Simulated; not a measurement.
The band gap in a series of structures.

Cell A: SnSe2 (CdI2 type, P-3m1), 3 atoms in the cell, k-point mesh 12×12×6 on the run's own vectors.
```xyz
3
Lattice="3.8383 0.0000 0.0000 -1.9192 3.3241 0.0000 0.0000 0.0000 6.0167" Properties=species:S:1:pos:R:3 pbc="T T T"
Sn     0.0000     0.0000     0.0000
Se     0.0000     2.2161     1.5939
Se     1.9192     1.1080     4.4228
```

Cell B: SnHSe2 (P3m1), 4 atoms in the cell; this is a structure built by hand that this text hasn't matched to a measured one, k-point mesh 12×12×6 on the run's own vectors.
```
CELL_PARAMETERS angstrom
      4.15614     0.00000     0.00000
     -2.07807     3.59932     0.00000
      0.00000     0.00000     6.01867
ATOMIC_POSITIONS crystal
  Sn 0.00000 0.00000 0.02002
  Se 0.66667 0.33333 0.74960
  Se 0.33333 0.66667 0.26380
  H  0.66667 0.33333 0.50053
```

All numbers come from an electronic-structure code, plane waves with PAW, the program's default PAW set, cutoff 500 eV. The structures are at rest with PBE+D3(BJ); other levels are single points on them. Neutral cells; Fermi-Dirac smearing of at most 0.05 eV in the solids, energies taken to zero width. The lattices are those relaxed with PBE+D3(BJ), so at other levels the solids can be strained. Spin-orbit coupling is left out. A dispersion term ran beside these levels; it doesn't touch the electrons. Gaps are highest filled to lowest empty Kohn-Sham level on the run's k-point mesh, states of defects and surfaces included; edges off the mesh make the true gap smaller, and under 0.08 eV counts as none; a gap is called direct where the least direct separation is within 0.02 eV of it.

Q: What does r2SCAN give for the band gap of each cell (eV)?

A: 
```
cell           r2SCAN
----  ---------------
A     0.63 (indirect)
B                none
```

With r2SCAN the value of A exceeds that of B by 0.63 eV.
